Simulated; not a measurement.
# Point defects in NbAs

The parent structure is a 16-atom supercell of NbAs (space group I4_1md, No. 109; a = 3.439 Å, c = 11.593 Å) at its relaxed geometry.

One neutral defect a cell, atoms relaxed at fixed cell.

Computed with Kohn–Sham DFT with the PBEsol functional, run with PAW and 420 eV plane waves, no SOC.

| change | pressure | largest displacement of a host atom from its site in the perfect cell |
|---|---|---|
| perfect supercell | 0.0 GPa | – |
| As on a Nb site (antisite) | 4.0 GPa | 0.16 Å |
| As vacancy | ___ | ___ |
| Be on a Nb site, unshaken start | -0.6 GPa | 0.11 Å |

Some entries are withheld; estimate them.


- As vacancy, pressure: -3.5 GPa
- As vacancy, largest displacement of a host atom from its site in the perfect cell: 0.04 Å

The cell is small, so the values are those of an ordered compound at a high defect concentration; dilute-limit values will differ. Be started exactly on the Nb site, in a supercell whose shape leaves no symmetry to hold it there; the other defects started slightly shaken. Both the Be atom and the antisite As atom relaxed well off the Nb site, mostly along c, much further than any host atom moved; the displacements listed leave these two atoms out. The final runs are not spin-polarised.
